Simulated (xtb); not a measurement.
xtb 6.7.1, GFN2-xTB: Ir(ppy)3, 61 atoms. The geometry is a generated start, not checked to be a minimum at this level.

* **run flags**: --opt
* **method**: GFN2-xTB
* **--acc**: 1 (default)
* **--etemp (K)**: 300 (default)
* **detailed input (--input)**: none: ANC optimiser, Lindh (1995) Hessian, microcycle=20, maxdispl=1.0, hlow=0.01 (default)
* **basis functions**: 178
* **valence electrons**: 180

Hardware: AMD EPYC (Zen 5), 96 cores on 1 socket, no SMT, 12 L3 cache groups.

Times are wall-clock medians of two to five repeats, from the common launch until the last copy ends, with nothing else on the machine. Unless noted, each process is bound to its own block of adjacent cores. The build: conda-forge: gfortran, OpenMP (GNU), OpenBLAS with its own threads; another build can shift the numbers. Scratch files lie in a memory file system.

Ways to fill 96 cores (the node offers 329 GiB):
- 24 copies of 4 threads, 1 BLAS thread
- 96 copies of 1 thread
- 12 copies of 8 threads, 1 BLAS thread

Task: Which packing maximises jobs per hour, and what does it cost in the time of one job?

Result: 96 copies of 1 thread: 160000 jobs an hour. At the low end 12 copies of 8 threads, 1 BLAS thread gives 63000. One job is done soonest with 12 copies of 8 threads, 1 BLAS thread (0.69 s against 2.1 s). Alone on the node, 8 threads, 1 BLAS thread takes 0.57 s; beside 11 other copies 0.69 s.

| way | time till all copies end | jobs an hour | memory in all, scratch files included |
|---|---|---|---|
| 96 copies of 1 thread | 2.1 s | 160000 | 1.6 GiB |
| 24 copies of 4 threads, 1 BLAS thread | 0.87 s | 99000 | 0.42 GiB |
| 12 copies of 8 threads, 1 BLAS thread | 0.69 s | 63000 | 0.23 GiB |
